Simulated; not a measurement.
Registries of TiSe2 on TiSe2 (TiSe2 octahedral (1T)); energies are over the lowest registry tried, which need not be among these:

A. parallel, shifted by (1/3,2/3); facing atoms over hollows or bridges
B. antiparallel, shifted by (1/3,2/3); facing atoms over hollows or bridges
C. antiparallel, no shift; facing Se atop Se

Levels used, each named beside its values: PBE+D3(BJ) (plane waves to 420 eV, PAW); PBE (plane waves to 420 eV, PAW); r2SCAN (plane waves to 500 eV, PAW). Geometries and values that name no level are of the first. Spin–orbit coupling is left out; the runs are not spin-polarised. A dipole correction is on.

Q: Order them by energy over the lowest registry, lowest first.

A: B (3.2 meV/Å²), A (5.0 meV/Å²), C (11.2 meV/Å²)
